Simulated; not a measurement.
# How the band gap of wurtzite BN (high-pressure phase) moves with the method

No measured value is used here.

```
level (code)                         value (eV)  cell (Å³/atom)
---------------------  ------------------------  --------------
PBE                    5.22 (indirect)            5.85
PBE-D4                            5.20            5.88
r²SCAN                 5.77 (indirect)            5.85
HSE06                  6.54 (indirect)            5.85
Hartree–Fock          14.46 (indirect)            5.85
G0W0@PBE      7.22 ± 0.0010 (indirect)            5.91
```

Computed values are for a static lattice.  A ± on a computed value is a rough bar: the spread of its extrapolation, a floor set from checks against published values, or a statistical error. PBE-D4: the gap is read on the k mesh or supercell of the run alone and can be too large. Values are at a published cell, G0W0 at another, slightly larger published cell, and PBE-D4 at the level's own relaxed cell. Cutoffs and k meshes differ between the levels. The program's density-functional and Hartree–Fock values are scalar-relativistic unless marked +SOC, with PAW data made under PBE.

The program is a quantum-chemistry and plane-wave code.
